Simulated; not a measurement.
Start of a relaxation of Ir-slab on NbN(111), Nb-ended-slab (a run towards one local minimum of the spacing) (layers strained to one cell):

```xyz
37
Lattice="5.2569 0.0000 0.0000 -2.6285 4.5526 0.0000 0.0000 0.0000 34.8830" Properties=species:S:1:pos:R:3 pbc="T T T"
Nb     0.8762     1.5175     9.0000
Nb     0.8761     4.5526     9.0000
Nb    -1.7523     3.0351     9.0000
N     -0.8761     4.5526    10.2731
N      1.7523     3.0351    10.2731
N     -0.8761     1.5175    10.2731
Nb     0.0000     0.0000    11.5461
Nb     0.0000     3.0351    11.5461
Nb     2.6285     1.5175    11.5461
N      0.8762     1.5175    12.8192
N      0.8761     4.5526    12.8192
N     -1.7523     3.0351    12.8192
Nb    -0.8761     4.5526    14.0923
Nb     1.7523     3.0351    14.0923
Nb    -0.8761     1.5175    14.0923
N      0.0000     0.0000    15.3653
N      0.0000     3.0351    15.3653
N      2.6285     1.5175    15.3653
Nb     0.8762     1.5175    16.6384
Nb     0.8761     4.5526    16.6384
Nb    -1.7523     3.0351    16.6384
Ir     0.0000     1.5175    19.2316
Ir    -1.3142     3.7939    19.2316
Ir     2.6285     1.5175    19.2316
Ir     1.3142     3.7939    19.2316
Ir     0.0000     3.0351    21.4487
Ir     1.3142     0.7588    21.4487
Ir     2.6285     3.0351    21.4487
Ir     3.9427     0.7588    21.4487
Ir     1.3142     2.2763    23.6657
Ir     2.6285     0.0000    23.6657
Ir     3.9427     2.2763    23.6657
Ir     5.2569     0.0000    23.6657
Ir     0.0000     1.5175    25.8827
Ir    -1.3142     3.7939    25.8827
Ir     2.6285     1.5175    25.8827
Ir     1.3142     3.7939    25.8827
```

Method: PBE+D3(BJ) (plane waves to 420 eV, PAW). Spin–orbit coupling is left out; the runs are not spin-polarised. Its k-point mesh 7×7×1, Fermi–Dirac width 0.05 eV. A dipole correction is on.

Held fixed: the whole cell; x and y of atoms 30, 31, 32, 33, 34, 35, 36, 37 are held; free forces relaxed under 0.02 eV/Å.

Question: What does it relax into, and how much energy is released?

Answer: The energy falls by 1.491 eV, and the end has space group P3, which the start had and the run cannot lower; the largest move of an atom within the cell is 0.267 Å (Ir24).

```xyz
37
Lattice="5.2569 0.0000 0.0000 -2.6285 4.5526 0.0000 0.0000 0.0000 34.8830" Properties=species:S:1:pos:R:3 pbc="T T T"
Nb     0.8879     1.4883     9.0546
Nb     0.8957     4.5774     9.0546
Nb    -1.7835     3.0396     9.0546
N     -0.8396     4.4848    10.2601
N      1.6753     3.0373    10.2601
N     -0.8357     1.5831    10.2601
Nb     0.0000     0.0000    11.5254
Nb     0.0000     3.0351    11.7659
Nb     2.6285     1.5175    11.4924
N      0.9494     1.4254    12.8547
N      0.9193     4.6621    12.8547
N     -1.8687     3.0177    12.8547
Nb    -0.8353     4.4568    14.1566
Nb     1.6489     3.0477    14.1566
Nb    -0.8136     1.6008    14.1566
N      0.0000     0.0000    15.4958
N      0.0000     3.0351    15.6154
N      2.6285     1.5175    15.3720
Nb     0.9325     1.5092    16.7700
Nb     0.8552     4.6056    16.7700
Nb    -1.7877     2.9904    16.7700
Ir    -0.0546     1.5209    19.0908
Ir    -1.2840     3.8394    19.0908
Ir     2.6285     1.5175    18.9643
Ir     1.3386     3.7449    19.0908
Ir     0.0000     3.0351    21.3652
Ir     1.3053     0.7784    21.3702
Ir     2.6499     3.0330    21.3702
Ir     3.9302     0.7412    21.3702
Ir     1.3142     2.2763    23.6212
Ir     2.6285     0.0000    23.6212
Ir     3.9427     2.2763    23.6212
Ir     5.2569     0.0000    23.6000
Ir     0.0000     1.5175    25.8432
Ir    -1.3142     3.7939    25.8432
Ir     2.6285     1.5175    25.8570
Ir     1.3142     3.7939    25.8432
```
